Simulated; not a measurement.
Start of a relaxation of (Zn,Cd)O alloy cell Cd5Zn3O8 (wurtzite start), prepared with a machine-learned potential:

```xyz
16
Lattice="7.0673 -0.0001 -0.0003 -0.0001 6.1037 -0.0006 -0.0002 -0.0006 5.6156" Properties=species:S:1:pos:R:3 pbc="T T T"
Cd     0.0917     2.0802    -0.0042
Cd     3.4391     2.0040    -0.0187
Zn     1.7242     5.1174    -0.0216
Cd     5.3416     5.0374    -0.0283
Zn     1.7176     0.9611     2.7895
Cd     5.3471     1.0318     2.7643
Cd     3.4441     4.0905     2.7764
Zn     0.0907     4.0941     2.7945
O      0.1663     2.1437     2.2455
O      3.3824     1.9286     2.2243
O      1.6194     5.1887     2.0067
O      5.4354     4.9619     2.2203
O      1.7400     0.8326     4.7843
O      5.3185     1.0539     4.9949
O      3.3833     4.1509     5.0210
O      0.1598     4.1485     4.7984
```

All values below come from PBE (plane waves to 420 eV, PAW). Spin–orbit coupling is left out. Its k-point mesh 3×4×4, Fermi–Dirac width 0.01 eV.

Held fixed: nothing of the cell; free forces relaxed under 0.03 eV/Å.

Question: What does it relax into, and how much energy is released?

Answer: The energy falls by 0.018 eV, and the end has space group P1.

```xyz
16
Lattice="7.0849 0.0007 0.0014 0.0006 6.0716 -0.0048 0.0011 -0.0044 5.5676" Properties=species:S:1:pos:R:3 pbc="T T T"
Cd     0.1051     2.0698    -0.0158
Cd     3.4487     1.9902    -0.0283
Zn     1.7293     5.0878    -0.0244
Cd     5.3583     5.0017    -0.0374
Zn     1.7243     0.9629     2.7613
Cd     5.3736     1.0233     2.7380
Cd     3.4353     4.0771     2.7424
Zn     0.0830     4.0770     2.7630
O      0.1647     2.1315     2.2199
O      3.4011     1.9098     2.2065
O      1.6163     5.1623     1.9916
O      5.4352     4.9221     2.2037
O      1.7507     0.8273     4.7506
O      5.3407     1.0523     4.9670
O      3.3945     4.1271     4.9870
O      0.1613     4.1242     4.7627
```
